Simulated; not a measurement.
The reference is SnS in the rock salt structure (space group Fm-3m, No. 225; a = 5.7437 Å). Axes: x, y, z lie along the cube axes.

Calculations: PBEsol/PAW, spin-orbit coupling left out.

Before the change:

* **Shortest interatomic distance**: 2.872 Å

One thing is altered: the cell is compressed by 2.41 % along z with no lateral relaxation; the atoms relax in the strained cell.

Question: What is the stress in the strained cell?

Answer: The stress (xx, yy, zz, yz, xz, xy; compression positive) amounts to (0.36, 0.36, 4.27, 0.00, 0.00, 0.00) GPa.

No phonon test of stability was made.
